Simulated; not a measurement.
Take GeSe in the GeS type structure (space group Pnma, No. 62; a = 10.967 Å, b = 3.798 Å, c = 4.546 Å; layered, stacked along the Cartesian x axis) as the base.

Level of theory: r2SCAN+rVV10 (PAW; 500 eV plane waves; no spin-orbit coupling).

Now apply this change: a free-standing slab of 1 layer (4 atoms, 4 a layer) is cut normal to the stacking axis, with 15 Å of vacuum and the in-plane cell relaxed.

Problem. What does the calculation give for the excess energy per area of both faces after the change?

Solution. The excess energy per area of both faces (slab less bulk energy over the cell's area: twice a surface energy) amounts to 0.47 J/m².

Problem. Predict the new gap character.

Solution. The gap character comes out as indirect, Γ–Z (75 % along) → Γ–X (80 % along).

Slab and bulk use different k-meshes, which limits the precision of the excess energy. Stability against distortions was not tested. Labels are those of the standard path for the cell's own space group.
